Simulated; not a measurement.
**A computed series for NaCl: response to strain**

Base system: NaCl in the rock salt structure (space group Fm-3m, No. 225; a = 5.6955 Å). Axes: x, y, z lie along the cube axes.

Strains are applied to the cell and any free atomic positions relax.

All numbers come from DFT with PBE, PAW potentials and a 420 eV plane-wave cutoff, no spin-orbit coupling.

Notes on the quantities. energy relative to the base: free energy F; pressure: mean of the normal stresses, compression positive.

```csv
case,band gap,energy relative to the base,pressure
base,5.00 eV,0 meV/atom,0.00 GPa
tensor shear ε_xy = +1.71 %,4.93 eV,+1.0 meV/atom,0.01 GPa
tensor shear ε_xy = +1.43 %,4.94 eV,+0.7 meV/atom,0.01 GPa
tensor shear ε_xy = +0.57 %,4.98 eV,+0.1 meV/atom,0.00 GPa
tensor shear ε_xy = +0.29 %,…,0.0 meV/atom,0.00 GPa
tensor shear ε_xy = +0.86 %,4.96 eV,+0.3 meV/atom,0.01 GPa
tensor shear ε_xy = +2.00 %,4.92 eV,+1.4 meV/atom,0.01 GPa
tensor shear ε_xy = +1.14 %,4.95 eV,+0.5 meV/atom,0.01 GPa
```

**Question.** Some entries are withheld; estimate them.

**Answer.** 
- tensor shear ε_xy = +0.29 %, band gap: 4.99 eV

Stability against distortions was not tested.
